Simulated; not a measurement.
cubic perovskite BaTiO3, (001) cell (BaTiO3 held in this type, which need not be the stable form; untilted and non-polar, as the cell's symmetry holds it, where a distortion can lie lower), on its own PBE lattice.

```xyz
5
Lattice="4.0193 0.0000 0.0000 0.0000 4.0193 0.0000 0.0000 0.0000 4.0193" Properties=species:S:1:pos:R:3 pbc="T T T"
Ba     0.0000     0.0000     0.0000
O      2.0096     2.0096     0.0000
Ti     2.0096     2.0096     2.0096
O      2.0096     0.0000     2.0096
O      0.0000     2.0096     2.0096
```

Methods: PBE (plane waves to 420 eV, PAW); r2SCAN (plane waves to 500 eV, PAW); PBE with spin-orbit coupling (plane waves to 420 eV, PAW); HSE06 (plane waves to 420 eV, PAW); HSE06 with spin-orbit coupling (plane waves to 420 eV, PAW). Geometries and values that name no level are of the first. Values not marked SOC have no spin–orbit coupling; the runs are not spin-polarised; PBE gaps are too small against experiment. Its k-point mesh 8×8×8, Fermi–Dirac width 0.01 eV. HSE06 ran on meshes of its own (5×5×5, 4×4×4); its edges and gaps are taken over the mesh and over extra points off it, mostly where PBE has its edges.

All levels ran on one geometry.

| level | mesh | gap (eV) | valence edge over the mean potential (eV) | conduction edge (eV) |
|---|---|---|---|---|
| PBE | 8×8×8 | 1.78 | 4.57 | 6.35 |
| r2SCAN | 8×8×8 | 2.13 | 4.26 | 6.38 |
| HSE06 | 5×5×5 | [?] | [?] | [?] |
| PBE+SOC | 8×8×8 | 1.77 | 4.57 | 6.34 |
| HSE06+SOC | 4×4×4 | [?] | [?] | [?] |

Task: What belongs in the gaps?

Result: 
- HSE06, gap (eV): 3.17
- HSE06, valence edge over the mean potential (eV): 3.54
- HSE06, conduction edge (eV): 6.71
- HSE06+SOC, gap (eV): 3.13
- HSE06+SOC, valence edge over the mean potential (eV): 3.55
- HSE06+SOC, conduction edge (eV): 6.69
